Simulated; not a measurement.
## Zr: response to strain

Take Zr in the hcp (Mg type) structure (space group P6_3/mmc, No. 194; a = 3.2308 Å, c = 5.1793 Å; relaxed with 0.1 eV smearing) as the base. Axes: x lies along a and z along c of the hexagonal cell.

Strains are applied to the cell and any free atomic positions relax; under biaxial strain the out-of-plane vector relaxes too.

Levels (PAW, earlier PAW set): PBE (420 eV, no SOC); r2SCAN (500 eV, without spin-orbit coupling); PBE+SOC (420 eV, spin-orbit coupling included).

Pressures by level, all at the geometries relaxed with PBE:

```tsv
case	PBE	r2SCAN	PBE+SOC
base	0.0 GPa	0.4 GPa	0.0 GPa
biaxial strain −3.31 %, plane normal [001], relaxed out of plane	3.2 GPa	3.8 GPa	3.2 GPa
biaxial strain +0.29 %, plane normal [001], relaxed out of plane	-0.3 GPa	0.1 GPa	-0.3 GPa
isotropic strain −0.35 %	1.0 GPa	1.4 GPa	1.0 GPa
strain tensor (xx, yy, zz, yz, xz, xy) = (−0.58, +2.83, +1.36, −0.21, −0.86, −0.03) %	-3.2 GPa	-2.8 GPa	-3.2 GPa
```

Single points use the geometry relaxed with PBE. Their cutoffs differ, which shifts pressures a little. Differences between runs with and without spin-orbit coupling are approximate. Whether these cells are dynamically stable was not tested. The runs without spin-orbit coupling are not spin-polarised.
